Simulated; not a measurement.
Cl on the 1x1 (0001) surface of Ti2AlC (cut with top plane Al), one in a 1x1 cell, energies for each (8.1 Å²). Energies are against ½ Cl2(g), without zero-point or thermal terms; each row is named by its start.

Calculation: PBE (plane waves to 420 eV, PAW).

Set-up: 10 atoms, 13.7 Å thick at the start under the adsorbate; mesh 10x10x1; 0.1 eV smearing; dipole correction on; 4 atoms held, the rest relaxed; each run with such symmetry as its start has; no spin, no spin-orbit, no U, no dispersion correction.

A negative adsorption energy means that the adsorbate is more stable on the surface than in its reference. Heights count from the host atoms within 0.3 Å of the top one.

```csv
starting site,E_ads (eV),height (Å),nearest host atom (Å),bonded to,Δ work function (eV),lateral drift (Å)
hollow Al-Al-Al over C at depth 3.4 Å,-1.87,1.70,Al 2.46,Al,0.46,0.0
top Al,-1.53,2.10,Al 2.10,Al,2.04,0.0
hollow Al-Al-Al over Ti at depth 2.2 Å,-1.62,1.74,Al 2.48,Al,0.13,0.0
bridge Al-Al (span 3.1 Å),-1.87,1.70,Al 2.46,Al,0.46,0.9
```
